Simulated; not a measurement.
InPd with two functionals, 3 layers

The reference is InPd in the CsCl type structure (space group Pm-3m, No. 221; a = 3.305 Å). Axes: x, y, z lie along the cube axes.

(Cell as relaxed with PBE.)

Levels (PAW): PBE (420 eV, scalar-relativistic without spin-orbit coupling); PBEsol (420 eV, without spin-orbit coupling).

Each level relaxes its own structure.

| base | PBE | PBEsol |
|---|---|---|
| volume per atom | 18.05 Å³ | 17.12 Å³ |
| lattice parameter a | 3.305 Å | 3.247 Å |
| band gap | zero | zero |

Perturbation: a free-standing slab of 3 layers (6 atoms, 2 a layer) is cut normal to [110], with 15 Å of vacuum and the in-plane cell held at bulk.

```json
[
 {"quantity": "excess energy per area of both faces (slab less bulk energy over the cell's area: twice a surface energy) (uncertain by up to 0.06 J/m²)", "PBE": "1.5 J/m²", "PBEsol": "1.9 J/m²"},
 {"quantity": "shortest interatomic distance", "PBE": "2.753 Å", "PBEsol": "2.701 Å"}
]
```

PBE's excess energy per area of both faces lies 0.4 J/m² below PBEsol's; PBE's shortest interatomic distance lies 0.052 Å above PBEsol's (1.9 %). Neither level is exact; PBEsol is the comparison here, not a measurement.

The excess energy carries the mismatch between the slab's and the bulk's meshes. Stability against distortions was not tested. All final runs are without spin polarisation.
